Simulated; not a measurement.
Levels about the gap of amorphous Si24O51Sb2 (77 atoms in a cell of 1174 Å³, 2.45 g/cm³; zone centre alone, so wide bands show as single levels with stretches between that a denser mesh fills), at the geometry that PBE relaxed, where it gives -0.7 GPa on a denser mesh. The participation number counts the atoms over which a state spreads; weights are charges in smoothed Voronoi cells. The levels come from a single point, so bond lengths are those of that geometry. Method of the levels: PBE, scalar-relativistic without spin-orbit coupling. Sampling: the zone centre alone; Fermi-Dirac width 0.02 eV; no spin polarisation. At PBE the levels at both edges of the gap are localised (band-tail or defect states), and the nearest levels with participation numbers of both above 6 and further out than these edges lie 4.7 eV apart at the zone centre (from -2.25 to 2.43 eV). The empty one of the two is still largely on Sb, so this is no gap between extended states.

Preparation: random packing, a CHGNet melt and quench, and a DFT relaxation. O atoms were pushed apart under 1.9 Å during the dynamics, to hinder bonds among them. The hot cell started wider than the set density and was brought back towards it in steps. It is the lowest in DFT energy of 2 quenches. It is a model cell: composition and starting density were chosen by hand, and all elements were melted together. No dispersion term was used. Its density started from a set value of 2.45 and ended at 2.45 g/cm³. The simulated quench (nominally 400 K/ps over its main leg) is rapid and tends to freeze in more defects than a deposited or slowly cooled glass has. A cell of this size samples the disorder only roughly. The volume was held where the preparation left it and the shape relaxed, at a PBE pressure of -0.7 GPa (tension). Stress components on the final sampling reach 0.7 GPa.

| E - E(highest filled), eV | filling | participation number | largest on | weight O | weight Sb | weight Si |
|---|---|---|---|---|---|---|
| -2.45 | filled | 23.5 | O, 2 neighbours | 0.95 | 0.01 | 0.04 |
| -2.42 | filled | 13.3 | O, 2 neighbours | 0.96 | 0.00 | 0.04 |
| -2.31 | filled | 8.4 | Sb, 3 neighbours | 0.75 | 0.23 | 0.03 |
| -2.25 | filled | 10.0 | O, 2 neighbours | 0.95 | 0.01 | 0.04 |
| -1.46 | filled | 2.0 | O, 1 neighbours | 0.90 | 0.00 | 0.10 |
| -0.09 | filled | 1.5 | O, 1 neighbours | 0.93 | 0.00 | 0.07 |
| 0.00 | filled | 1.4 | O, 1 neighbours | 0.93 | 0.00 | 0.07 |
| 1.17 | empty | 2.9 | Sb, 3 neighbours | 0.38 | 0.60 | 0.02 |
| 2.43 | empty | 6.1 | Sb, 3 neighbours | 0.44 | 0.52 | 0.04 |
| 2.83 | empty | 6.6 | Sb, 3 neighbours | 0.49 | 0.44 | 0.07 |
| 3.06 | empty | 62.7 | Sb, 3 neighbours | 0.66 | 0.07 | 0.27 |
| 3.29 | empty | 5.7 | Sb, 3 neighbours | 0.49 | 0.44 | 0.07 |
| 3.79 | empty | 12.7 | Sb, 3 neighbours | 0.56 | 0.32 | 0.12 |
| 4.30 | empty | 30.9 | Si, 4 neighbours | 0.60 | 0.05 | 0.34 |

Most localised among these is the filled level at +0.00 eV, on a O atom, which has 1 neighbours (Si 1.55 Å).
